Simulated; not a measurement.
**PtS, response to strain**

Start from PtS (space group P4_2/mmc, No. 131; a = 3.475 Å, c = 6.067 Å). Axes: x, y, z lie along a, b, c of the conventional cell.

Strains are applied to the cell and any free atomic positions relax; under biaxial strain the out-of-plane vector relaxes too.

Computed with an electronic-structure code, PBEsol, PAW, cutoff 420 eV, without spin-orbit coupling.

Notes on the quantities. pressure: mean of the normal stresses, compression positive.

```csv
change,volume per atom,pressure,band gap
base,18.32 Å³,-0.01 GPa,0.52 eV
"biaxial strain +0.60 %, plane normal [001], relaxed out of plane",18.44 Å³,-0.64 GPa,[?]
"biaxial strain +1.20 %, plane normal [001], relaxed out of plane",[?],[?],0.55 eV
"biaxial strain +1.80 %, plane normal [001], relaxed out of plane",18.70 Å³,-1.88 GPa,0.55 eV
"biaxial strain +2.40 %, plane normal [001], relaxed out of plane",18.83 Å³,-2.50 GPa,0.56 eV
"biaxial strain +3.00 %, plane normal [001], relaxed out of plane",18.96 Å³,-3.11 GPa,0.56 eV
```

Q: Complete the table.

A: 
- biaxial strain +0.60 %, plane normal [001], relaxed out of plane, band gap: 0.54 eV
- biaxial strain +1.20 %, plane normal [001], relaxed out of plane, volume per atom: 18.57 Å³
- biaxial strain +1.20 %, plane normal [001], relaxed out of plane, pressure: -1.26 GPa

Spin-orbit coupling, missing from the scalar runs, can matter with Pt. No phonon test of stability was made.
